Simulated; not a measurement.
A 95-atom cell of O vacancy + N on the O site + N on the O site in monoclinic ZrO2, charge 0, off equilibrium (a step of a relaxation). The numbers are results of PBE, PAW (plane waves to 420 eV), not measurements. 2×2×2 shifted k-points, no spin polarisation. The relaxation began from host sites, with small random moves.

```
95
Lattice="10.379 0.000 -0.006 0.000 10.484 0.000 -1.801 0.000 10.606" Properties=species:S:1:pos:R:3 pbc="T T T"
Zr     1.237     0.224     1.108
Zr     0.779     2.406     3.821
Zr     3.492     2.852     1.542
Zr     3.049     5.015     4.178
O     -0.029     1.716     1.887
O      1.463     3.850     5.210
O      1.905     3.971     2.517
O      2.317     1.270     2.778
O      2.828     1.351     0.121
O      4.260     3.535     3.448
O      4.709     4.330     0.788
Zr     0.401     0.234     6.418
Zr    -0.115     2.385     9.068
Zr     2.602     2.821     6.786
Zr     2.146     5.007     9.497
O     -1.334     0.918     9.810
O     -0.913     1.707     7.110
O      0.566     3.903    10.471
O      1.004     3.963     7.825
O      1.440     1.322     8.089
N      1.881     1.343     5.470
O      3.365     3.528     8.738
O      3.821     4.339     6.093
Zr     1.246     5.478     1.117
Zr     0.766     7.641     3.818
Zr     3.506     8.092     1.537
Zr     3.010    10.238     4.231
O     -0.424     6.160     4.505
O      0.024     6.951     1.865
O      1.440     9.193     5.175
O      1.938     9.223     2.468
O      2.385     6.515     2.776
O      2.835     6.590     0.125
O      4.270     8.765     3.446
O      4.712     9.576     0.798
Zr     0.341     5.476     6.408
Zr    -0.105     7.625     9.070
Zr     2.595     8.086     6.832
Zr     2.154    10.259     9.492
O     -1.332     6.145     9.807
O     -0.880     6.944     7.156
O      0.567     9.143    10.480
O      1.067     9.232     7.832
O      1.482     6.518     8.075
O      1.924     6.579     5.434
O      3.366     8.781     8.742
O      3.810     9.569     6.090
Zr     6.432     0.222     1.115
Zr     5.978     2.398     3.767
Zr     8.689     2.845     1.539
Zr     8.229     5.015     4.188
O      4.764     0.910     4.513
O      5.208     1.708     1.845
O      6.653     3.890     5.175
O      7.098     3.959     2.515
O      7.565     1.332     2.757
O      8.012     1.348     0.118
O      9.502     3.493     3.445
O      9.913     4.325     0.786
Zr     5.534     0.237     6.417
Zr     5.086     2.386     9.058
Zr     7.826     2.836     6.793
Zr     7.337     5.021     9.486
O      3.860     0.918     9.813
O      4.314     1.718     7.160
O      5.758     3.900    10.476
O      6.197     3.962     7.826
O      6.674     1.278     8.080
O      7.131     1.389     5.466
O      8.555     3.540     8.746
O      9.005     4.339     6.096
Zr     6.432     5.471     1.101
Zr     5.983     7.642     3.762
Zr     8.684     8.098     1.539
Zr     8.250    10.286     4.135
O      4.761     6.144     4.503
O      5.207     6.959     1.850
O      6.648     9.130     5.171
O      7.099     9.201     2.513
O      7.575     6.514     2.778
O      8.015     6.584     0.117
O      9.420     8.727     3.428
O      9.911     9.574     0.781
Zr     5.540     5.473     6.415
Zr     5.073     7.632     9.069
Zr     7.790     8.086     6.841
Zr     7.330    10.248     9.485
O      3.868     6.148     9.804
O      4.318     6.949     7.161
O      5.758     9.143    10.474
O      6.193     9.205     7.820
O      6.657     6.514     8.081
O      7.123     6.588     5.433
O      8.556     8.771     8.752
N      9.043     9.542     6.127
```

Which atoms (counted from 1) feel the largest forces, and how much energy is released by the end of this relaxation?


```json
[
 {"atom": "Zr75", "Fx": "-2.38", "Fy": "-2.97", "Fz": "2.19", "size (eV/Å)": "4.39"},
 {"atom": "Zr12", "Fx": "-0.02", "Fy": "-1.57", "Fz": "3.25", "size (eV/Å)": "3.61"},
 {"atom": "Zr2", "Fx": "3.05", "Fy": "1.51", "Fz": "-1.12", "size (eV/Å)": "3.59"},
 {"atom": "N95", "Fx": "0.54", "Fy": "2.05", "Fz": "-2.64", "size (eV/Å)": "3.38"},
 {"atom": "N21", "Fx": "-1.56", "Fy": "-0.58", "Fz": "-2.21", "size (eV/Å)": "2.77"},
 {"atom": "Zr62", "Fx": "-0.82", "Fy": "0.65", "Fz": "1.50", "size (eV/Å)": "1.83"}
]
```
Relaxation lowers the energy by 3.01 eV.
